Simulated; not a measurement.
We consider fluorite HgF₂, described by r²SCAN (PAW).

Settings: plane-wave cutoff 560 eV, 10×10×10 k mesh, Fermi–Dirac smearing 0.01 eV, scalar-relativistic PAW data made under PBE.

Cell (measured lattice):

Space group Fm-3m (No. 225); a = 5.5400 Å, b = 5.5400 Å, c = 5.5400 Å, α = 90.00°, β = 90.00°, γ = 90.00°

| atom | site | symmetry | x | y | z |
|---|---|---|---|---|---|
| Hg | 4a | m-3m | 0.0000 | 0.0000 | 0.0000 |
| F | 8c | -43m | 0.2500 | 0.2500 | 0.2500 |
(The calculation used a cell of 3 atoms; values per cell refer to that cell.)

Task: What does this level give for the band gap?

Result: 
- band gap = 1.50 eV

Note: cell and atoms aren't relaxed at this level (pressure 0.4 GPa).

Spin–orbit coupling is not included.

Computing time: very roughly 12 core-seconds.
